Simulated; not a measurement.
The parent structure is InP in the zinc blende structure (space group F-43m, No. 216; a = 5.9598 Å). Axes: x, y, z lie along the cube axes.

(Cell as relaxed with PBE.)

Levels (PAW, earlier PAW set): PBE (420 eV, spin-orbit coupling left out); PBEsol (420 eV, no spin-orbit coupling).

Each level relaxes its own structure.

```
base                      PBE    PBEsol
-------------------  --------  --------
volume per atom      26.46 Å³  25.40 Å³
lattice parameter a   5.960 Å   5.879 Å
band gap              0.44 eV   0.57 eV
```

Perturbation: the cell is stretched by 3.58 % along y with no lateral relaxation, atoms relaxed at fixed cell.

```csv
quantity,PBE,PBEsol
shift of the gap caused by the change,-0.25 eV,?
"stress (xx, yy, zz, yz, xz, xy; compression positive)","(-1.42, -2.98, -1.42, 0.00, 0.00, 0.00) GPa",?
"valley order (the lowest conduction-band minima on the path, energy above the VBM, named in the base's zone)",Γ 0.19 eV; L along [1-1-1] 1.23 eV,?
```

Given the PBE results, estimate those of PBEsol.


- shift of the gap caused by the change, PBEsol: -0.25 eV
- stress (xx, yy, zz, yz, xz, xy; compression positive), PBEsol: (-1.65, -3.25, -1.65, 0.00, 0.00, 0.00) GPa
- valley order (the lowest conduction-band minima on the path, energy above the VBM, named in the base's zone), PBEsol: Γ 0.31 eV; L along [1-1-1] 1.22 eV; X along [001] 1.59 eV; X along [010] 1.78 eV

They order the valleys differently; the two agree on the shift of the gap caused by the change. Neither level is exact; PBEsol is the comparison here, not a measurement.

The cells carry an imposed strain or load. No phonon test of stability was made. The zero or small gap of InP under uniaxial strain ε_yy = +3.58 % can change with the level of theory.
